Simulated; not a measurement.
Here is the system:

```
SnSe2
1.0
    3.79296     0.00000     0.00000
   -1.89648     3.28480     0.00000
    0.00000     0.00000     5.74722
Sn Se
1 2
Direct
  0.00000   0.00000   0.00000
  0.66667   0.33333   0.72409
  0.33333   0.66667   0.27591
```

The numbers are results of HSE06, rigid bands (plane waves, PAW, scalar-relativistic), not measurements. How the cell was made: cell and atoms relaxed with PBEsol+d3bj.

Task: What conductivity effective mass do dilute electrons have at 300 K?

Result: 0.26 (x), 0.26 (y), 0.193 (z) mₑ.

Task: And the band gap?

Result: 0.68 eV at this level.

Rigid bands, one relaxation time for all states, no polarons. Spin-orbit coupling is left out; it can shift and split the Se p bands at the top of the valence band, which changes the hole mass and the gap. Geometry: cell and atoms relaxed with PBEsol+D3(BJ).

Formula and space group known from diffraction (Crystallography Open Database), not checked to be the room-temperature form: SnSe2 (P-3m1). PBEsol with a dispersion correction tends to overbind, so the cell can be several per cent short, in bad cases over ten, which usually narrows a gap: SnSe2 (P-3m1).
